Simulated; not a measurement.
## Formation energies halides: r2SCAN from PBE

Each is the energy of the compound less that of its elements in their usual solids (graphite, black P, α-B, solid Br, I and Hg) or diatomic gases, per atom. Values in eV/atom. Rows that turn metallic or change their spin order or moment between the two levels are left out.

Plane-wave PAW calculations with the program, its default PAW set, cutoff 420 eV, 500 eV for r2SCAN. The structures are at rest with PBE+D3(BJ); other levels are single points on them. Neutral cells; Fermi-Dirac smearing of at most 0.10 eV in the solids, energies taken to zero width. The lattices are those relaxed with PBE+D3(BJ), so at other levels the solids can be strained, which adds to the spread. A dispersion term (D3(BJ), or D4 for r2SCAN) was computed beside these levels and is taken off wherever the name lacks it. Static lattices, no vibrational contributions. Spin-orbit coupling is left out. The d electrons get no Hubbard U. † marks rows with a model cell or a structure that isn't matched here to a measured phase.
- A relaxation starts from a structure prepared with the learned potential CHGNet (row 1; row 2).
- A relaxation runs on a coarser mesh than the energies (row 1; row 2).

```tsv
system	spin state with PBE	PBE	r2SCAN
1. Li13P4N10Cl3 (Fm-3m) †	solids without spin	-0.99	-1.16
2. CsSr6Si12P20Br (Fm-3m) †	solids without spin	-0.61	-0.72
3. Cs2Pb(ICl)2 (I4/mmm) †	solids without spin	-1.47	-1.67
4. PbF2 (fluorite)	solids without spin	-2.37	-2.56
5. CuI (zinc blende)	solids without spin	-0.16	-0.20
6. SiCF4 (Amm2) †	solids without spin	-1.90	(withheld)
7. CuI (CsCl type) †	solids without spin	0.56	0.57
```

Task: Use a least-squares line through the complete rows, the r2SCAN value on the PBE value, to estimate the missing value.

Result: With x = the PBE value and y = the r2SCAN value, the six complete rows give Σx = -5.04, Σy = -5.74, Σx² = 9.4692, Σxy = 10.4609. The slope is b = (nΣxy − ΣxΣy)/(nΣx² − (Σx)²) = 1.077 and the intercept a = (Σy − bΣx)/n = -0.052 eV/atom. The fitted rows themselves scatter about the line by 0.03 eV/atom (root mean square; median size 0.03), most for row 4 (0.04). For row 6, x = -1.90 gives y = -0.052 + (1.077) × (-1.90) = -2.10 eV/atom. The run itself gives -2.02 eV/atom, so the line misses by 0.08 eV/atom.
